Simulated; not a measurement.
Surface energy of the (011) surface of C54 TiSi2 in its 1x1 cell (cut with top plane 2 Si, bottom plane 2 Si), outermost plane spacing 0.97 Å in the ideal cut, worked from total energies, which count from the potentials' own zero.

Level of theory: r2SCAN, at the PBE geometry (plane waves to 500 eV, PAW).

Slab: 24 atoms, Si16Ti8, 10.9 Å thick at the start; k 8x7x1, smearing 0.1 eV, dipole-corrected; single point; on the structure that PBE left under its start's symmetry; no spin, no spin-orbit, no U.

| quantity | value |
|---|---|
| slab, Si16Ti8 | -30265.4922 eV |
| bulk cell, Si4Ti2, on the slab's in-plane mesh | -7568.1704 eV |
| area of one face | 28.609 Å² |

Problem. What surface energy follows, as the mean over the slab's two faces?

Solution. the slab holds N = 4 bulk cells, so E(slab) − N·E(bulk) = 7.189 eV. Divided by 2A = 57.22 Å² this is 125.6 meV/Å², and with 1 eV/Å² = 16.02 J/m², γ = 2.01 J/m².
